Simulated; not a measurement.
Input:

End structure of the (10-10) surface of 4H silicon carbide in its 1x1 cell (cut with top plane C + Si, bottom plane C + Si), relaxed from an ideal cut (the real face may reconstruct), outermost plane spacing 0.89 Å in the ideal cut, from a spin-polarised start:

```
CELL_PARAMETERS angstrom
      3.09409     0.00000     0.00000
      0.00000    10.12928     0.00000
      0.00000     0.00000    29.00000
ATOMIC_POSITIONS crystal
  C  0.00000 0.93138 0.28869
  Si 0.00000 0.76071 0.29082
  C  0.50000 0.19047 0.31716
  C  0.50000 0.67477 0.31023
  Si 0.50000 0.49176 0.32010
  Si 0.50000 0.00767 0.31095
  C  0.00000 0.43427 0.34721
  Si 0.00000 0.24542 0.34458
  C  0.50000 0.93996 0.37591
  Si 0.50000 0.75420 0.37626
  C  0.00000 0.18838 0.40841
  C  0.00000 0.68760 0.40613
  Si 0.00000 0.50076 0.40910
  Si 0.00000 0.00129 0.40670
  C  0.50000 0.43818 0.43889
  Si 0.50000 0.24894 0.43859
  C  0.00000 0.93880 0.46886
  Si 0.00000 0.75171 0.46872
  C  0.50000 0.18804 0.50096
  C  0.50000 0.68804 0.49904
  Si 0.50000 0.50071 0.50061
  Si 0.50000 0.00071 0.49939
  C  0.00000 0.43880 0.53114
  Si 0.00000 0.25171 0.53128
  C  0.50000 0.93818 0.56111
  Si 0.50000 0.74894 0.56141
  C  0.00000 0.18760 0.59387
  C  0.00000 0.68838 0.59159
  Si 0.00000 0.50129 0.59330
  Si 0.00000 0.00076 0.59090
  C  0.50000 0.43996 0.62409
  Si 0.50000 0.25420 0.62374
  C  0.00000 0.93427 0.65279
  Si 0.00000 0.74542 0.65542
  C  0.50000 0.17477 0.68977
  C  0.50000 0.69047 0.68284
  Si 0.50000 0.50767 0.68905
  Si 0.50000 0.99176 0.67990
  C  0.00000 0.43138 0.71131
  Si 0.00000 0.26071 0.70918
```

Set-up: 40 atoms, C20Si20, 12.5 Å thick at the start; mesh 8x3x1; 0.025 eV smearing; dipole correction on; all atoms relaxed; symmetry of the start imposed; spin-polarised from one start with parallel moments (other orders not tried), no spin-orbit, no U. The starting moment vanished.

Q: Predict the gap of the slab on its k-mesh from PBE.

A: 0.70 eV

Q: Estimate the ionisation potential (bulk valence edge below the top vacuum level) that PBE returns for this input.

A: 5.66 eV

Q: Give the electron affinity (the ionisation potential less the bulk band gap) at the level PBE.

A: 3.44 eV

Q: Give the highest filled level below the top vacuum level at the level PBE.

A: 5.05 eV
